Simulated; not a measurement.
Start of a relaxation of (Ga,In)As alloy cell GaIn3As4 (wurtzite start), prepared with a machine-learned potential:

```yaml
crystal:
  lattice:
    - [8.58189, 0.00000, 0.00000]
    - [0.00000, 7.43088, 0.00000]
    - [0.00000, 0.00000, 7.06790]
  atoms:
    - { symbol: Ga, position: [0.00000, 0.33799, 0.00445] }
    - { symbol: In, position: [0.50000, 0.32919, 0.99904] }
    - { symbol: In, position: [0.24193, 0.83257, 0.00189] }
    - { symbol: In, position: [0.75807, 0.83257, 0.00189] }
    - { symbol: In, position: [0.24193, 0.16743, 0.50189] }
    - { symbol: In, position: [0.75807, 0.16743, 0.50189] }
    - { symbol: In, position: [0.50000, 0.67081, 0.49904] }
    - { symbol: Ga, position: [0.00000, 0.66201, 0.50445] }
    - { symbol: As, position: [0.00000, 0.35157, 0.35991] }
    - { symbol: As, position: [0.50000, 0.33065, 0.37578] }
    - { symbol: As, position: [0.23556, 0.82585, 0.38051] }
    - { symbol: As, position: [0.76444, 0.82585, 0.38051] }
    - { symbol: As, position: [0.23556, 0.17415, 0.88051] }
    - { symbol: As, position: [0.76444, 0.17415, 0.88051] }
    - { symbol: As, position: [0.50000, 0.66935, 0.87578] }
    - { symbol: As, position: [0.00000, 0.64843, 0.85991] }
```

The numbers are results of PBE (plane waves to 420 eV, PAW), not measurements. Spin–orbit coupling is left out. Its k-point mesh 3×4×4, Fermi–Dirac width 0.01 eV.

Held fixed: nothing of the cell; free forces relaxed under 0.03 eV/Å.

Problem. What does it relax into, and how much energy is released?

Solution. The energy falls by 0.022 eV, and the end has space group Pmc2_1, which the start had and the run cannot lower.

```yaml
crystal:
  lattice:
    - [8.58452, 0.00000, 0.00000]
    - [0.00000, 7.41645, 0.00000]
    - [0.00000, 0.00000, 7.03730]
  atoms:
    - { symbol: Ga, position: [0.00000, 0.33843, 0.99875] }
    - { symbol: In, position: [0.50000, 0.33322, 0.00165] }
    - { symbol: In, position: [0.24022, 0.83176, 0.00088] }
    - { symbol: In, position: [0.75978, 0.83176, 0.00088] }
    - { symbol: In, position: [0.24022, 0.16824, 0.50088] }
    - { symbol: In, position: [0.75978, 0.16824, 0.50088] }
    - { symbol: In, position: [0.50000, 0.66678, 0.50165] }
    - { symbol: Ga, position: [0.00000, 0.66157, 0.49875] }
    - { symbol: As, position: [0.00000, 0.35233, 0.35708] }
    - { symbol: As, position: [0.50000, 0.32624, 0.38071] }
    - { symbol: As, position: [0.23604, 0.82560, 0.38203] }
    - { symbol: As, position: [0.76396, 0.82560, 0.38203] }
    - { symbol: As, position: [0.23604, 0.17440, 0.88203] }
    - { symbol: As, position: [0.76396, 0.17440, 0.88203] }
    - { symbol: As, position: [0.50000, 0.67376, 0.88071] }
    - { symbol: As, position: [0.00000, 0.64767, 0.85708] }
```
